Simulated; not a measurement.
The parent structure is SrTiO$_{3}$ in the cubic perovskite structure (space group Pm-3m, No. 221; a = 3.9364 Å). Axes: x, y, z lie along the cube axes.

Perturbation: tensor shear ε_xy = +0.67 % (engineering shear γ = 0.0134); the atoms relax in the strained cell.

Calculations: Kohn–Sham DFT with the PBE functional, run with PAW and 420 eV plane waves, no SOC.

Task: Give the band edges at the high-symmetry points of the new zone, measured from its valence-band maximum.

Result: 
```json
[
 {"point": "Γ", "valence edge (eV)": "-0.33", "conduction edge (eV)": "1.81"},
 {"point": "Y", "valence edge (eV)": "-0.09", "conduction edge (eV)": "3.67"},
 {"point": "C₀", "valence edge (eV)": "-0.09", "conduction edge (eV)": "3.67"},
 {"point": "Σ₀", "valence edge (eV)": "-0.09", "conduction edge (eV)": "3.67"},
 {"point": "Z", "valence edge (eV)": "-0.67", "conduction edge (eV)": "1.99"},
 {"point": "A₀", "valence edge (eV)": "0.00", "conduction edge (eV)": "4.32"},
 {"point": "E₀", "valence edge (eV)": "0.00", "conduction edge (eV)": "4.32"},
 {"point": "T", "valence edge (eV)": "0.00", "conduction edge (eV)": "4.32"},
 {"point": "S", "valence edge (eV)": "-0.73", "conduction edge (eV)": "1.99"},
 {"point": "R", "valence edge (eV)": "-0.09", "conduction edge (eV)": "3.68"}
]
```

The gap is 1.81 eV, indirect, T → Γ.

Stability against distortions was not tested. The final runs are not spin-polarised. Many cubic perovskites are stable only at high temperature; tilts and polar distortions were not tested. k-point labels follow each cell's own Brillouin zone.
